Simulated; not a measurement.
## Effective masses and thermopower of BaTiO₃ (R3m)

Here is the system:

```yaml
crystal:
  lattice:
    - [2.81729, 1.62656, 2.30830]
    - [-2.81729, 1.62656, 2.30830]
    - [0.00000, -3.25312, 2.30830]
  atoms:
    - { symbol: Ba, position: [0.00038, 0.00038, 0.00038] }
    - { symbol: Ti, position: [0.51143, 0.51143, 0.51143] }
    - { symbol: O, position: [0.48852, 0.98222, 0.48852] }
    - { symbol: O, position: [0.48852, 0.48852, 0.98222] }
    - { symbol: O, position: [0.98222, 0.48852, 0.48852] }
```

These are PBEsol, rigid bands (plane waves, PAW, scalar-relativistic) values and carry that method's errors. Geometry: cell and atoms relaxed with PBEsol.

- band gap: 2.32 eV
- electron conductivity mass (300 K, dilute): 1.35 (x), 1.35 (y), 1.12 (z) mₑ
- hole conductivity mass (300 K, dilute): 2.0 (x), 2.0 (y), 1.96 (z) mₑ
- effective density of states N_c (300 K): 1.1e20 cm⁻³
- effective density of states N_v (300 K): 3.3e20 cm⁻³
- density-of-states mass, electrons: 2.7 mₑ
- density-of-states mass, holes: 5.6 mₑ
- Seebeck coefficient, n-type 1e19 cm⁻³, 300 K: -429 μV/K
- Seebeck coefficient, p-type 1e19 cm⁻³, 300 K: 548 μV/K

Rigid bands; masses and Seebeck coefficients take one relaxation time τ for all states and one kind of carrier; polarons and phonon drag are left out. Spin-orbit coupling is left out; where it splits the top of the valence band, N_v and the p-type Seebeck coefficient come out somewhat high without it.

BaTiO3 (R3m) is not the form stable at room temperature and pressure; it is a metastable, high-pressure, high- or low-temperature or hypothetical form.
